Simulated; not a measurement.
```
CELL_PARAMETERS angstrom
      2.77773     0.00000     0.00000
     -1.38887     2.40559     0.00000
      0.00000     0.00000    32.22444
ATOMIC_POSITIONS crystal
  Pd 0.00000 0.00000 0.99953
  Pd 0.33333 0.66667 0.07120
  Pd 0.00000 0.00000 0.14286
  Pd 0.33333 0.66667 0.21451
  Pd 0.00000 0.00000 0.28618
  Pd 0.33333 0.66667 0.35745
  Pd 0.66667 0.33333 0.42827
  Pd 0.00000 0.00000 0.49953
  Pd 0.66667 0.33333 0.57120
  Pd 0.00000 0.00000 0.64286
  Pd 0.66667 0.33333 0.71451
  Pd 0.00000 0.00000 0.78618
  Pd 0.66667 0.33333 0.85745
  Pd 0.33333 0.66667 0.92827
```

Level of theory: PBE (plane waves to 420 eV, PAW). Spin–orbit coupling is left out. Its k-point mesh 27×27×3, Fermi–Dirac width 0.1 eV.

This stack holds a planar fault. Which, and at what energy?

2 × I2 fault in 2H of Pd (in a parent form that need not be the stable one), layers hhhhhcchhhhhcc; about -170 mJ/m² each.
